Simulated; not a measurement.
DFT, PBE, plane waves, the program's default PAW files: bcc W, 2 atoms. Basis and mesh were picked for this test and aren't claimed converged.

| Item | Result |
|---|---|
| cell | 3.17, 3.17, 3.17 Å; 90, 90, 90° |
| task | md |
| k mesh | 16×16×16 |
| hamiltonian.xc | pbe |
| kind of files | paw |
| scf.occupations.method | fermi_dirac |
| scf.occupations.width | 0.1 eV |
| output.forces | true |
| md.timestep | 1 fs |
| md.n_steps | 12 |
| md.ensemble | nve |
| md.temperature | 600 K |
| md.initial_velocities | maxwell_boltzmann |
| md.seed | 7 |
| memory maximum (--max-ram) | 200GiB |
| accuracy | medium (default) |
| basis.precision | auto (default) |
| basis.xc_grid | 2 (default) |
| scf.eigensolver.kind | auto (default) |
| scf.mixing.algorithm | auto (default) |
| scf.mixing.preconditioner | auto (default) |
| scf.lower_state_search | light (default) |
| k-points after symmetry | 2052 |
| bands at the start | 18 |
| electrons | 28 |
| plane waves at Γ | 619 |
| cutoff (eV) | 420 |
| FFT grid | 24×24×24 |
| symmetry operations | 1 |

Hardware: Arm Neoverse V2, 96 cores on 1 socket, no SMT, 1 L3 cache group; 94 cores' worth of CPU time may be used.

Times are wall-clock medians of two to five runs, from launch to exit, with nothing else on the machine. Unless noted, each process is bound to its own block of adjacent cores. The times hold for this build (release build for Arm (Neoverse V2), one process with threads). Scratch files lie in a memory file system.

All on 64 threads. The candidates, on 64 cores each, agree within 1.0 meV/atom in energy, 10 meV/Å in forces (largest component):
A. scf.convergence.dr2_threshold = 2e-09 (default), md.density_extrapolation = not set
B. scf.convergence.dr2_threshold = 0.0001 eV, md.density_extrapolation = not set
C. scf.convergence.dr2_threshold = 1e-07 (default), md.density_extrapolation = second_order
D. scf.convergence.dr2_threshold = 1e-06 eV, md.density_extrapolation = not set
E. scf.convergence.dr2_threshold = 1e-07 (default), md.density_extrapolation = transplant
F. scf.convergence.dr2_threshold = 1e-07 (default), md.density_extrapolation = none
G. scf.convergence.dr2_threshold = 1e-09 eV, md.density_extrapolation = not set

Problem. Which choice gives the shortest wall time?

Solution. B and D, at 17 s, level within 8 % or the scatter of repeats. At the other end E takes 1.4× as long.

| candidate | wall time | repeats | SCF iterations (all cycles of the run, searches included) |
|---|---|---|---|
| B | 17 s | 2 runs within 1 % | 54 |
| D | 17 s | 2 runs within 1 % | 54 |
| A | 19 s | 2 runs within 1 % | 55 |
| G | 19 s | 2 runs within 3 % | 55 |
| F | 22 s | 2 runs within 1 % | 78 |
| C | 22 s | 2 runs within 5 % | 78 |
| E | 23 s | 2 runs within 5 % | 78 |

From the slowest to the fastest: The largest move is in band solves (diag): 13 s to 9.2 s. The band solves carry the change: the iterations make 6178844 against 4370183 applications of H to a band, at 0.0021 against 0.0021 ms of diag time each. What the program resolved moves too: residual threshold (eV) from 1e-07 to 0.0001. In the fastest run the program took: scf.mixing.algorithm MSR1, scf.mixing.preconditioner none, scf.eigensolver.kind band_cg, --slots 64, --kpoint-pools 1.

Keys are those of the program.
